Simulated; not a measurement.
SiSn (model structure, started from the CsCl type, Pm-3m, No. 221, 2 atoms in the cell)

Level of theory: PBE-D3(BJ) (PAW). The run warned that a distance in the relaxed cell lies near a switch of the dispersion term, which can move the cell.

Numerical settings: plane-wave cutoff 520 eV, 18×18×18 k mesh, Fermi–Dirac smearing 0.05 eV, scalar-relativistic PAW data made under PBE.

Cell (relaxed at this level):

```
SnSi
1.0
    3.44305     0.00000     0.00000
    0.00000     3.44305     0.00000
    0.00000     0.00000     3.44305
Sn Si
1 1
Direct
  0.00000   0.00000   0.00000
  0.50000   0.50000   0.50000
```

```yaml
band_gap: none
```

Note: the relaxation could raise the start's symmetry but not lower it, so the cell can be a saddle point.

Spin–orbit coupling is not included; it can open a gap where bands touch, and shift volumes and moduli.

Computed values are for the static lattice.

A model structure was made by putting elements into a prototype or built by hand; it is no filed structure, need not be a known phase, and can be a saddle point held by its symmetry.
